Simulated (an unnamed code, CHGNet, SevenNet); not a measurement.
**Bi2TeSe2 (R-3m, No. 166, 5 atoms in the cell; start mp-31406): properties by level of theory**

```
level (code)     equilibrium lattice constant a (Å)  c axis length (Å)
---------------  ----------------------------------  -----------------
CHGNet 0.3.0                                  4.447             27.552
CHGNet-r²SCAN                                 4.411             28.083
SevenNet-0                                    4.270             30.994
SevenNet-l3i5                                 4.279             31.228
PBEsol (unnamed code)                               4.221             29.061
```

Caveats: the relaxation could not lower the start's symmetry, so the cell can be a saddle point above a distorted one (CHGNet 0.3.0, CHGNet-r²SCAN, SevenNet-0, SevenNet-l3i5, PBEsol). The unnamed code's density-functional and Hartree–Fock values are scalar-relativistic unless marked +SOC, with PAW data made under PBE.

Computed values are for the static lattice.

A start named mp-… is a Materials Project structure, which need not be a measured phase.

The unnamed code is a quantum-chemistry and plane-wave program.
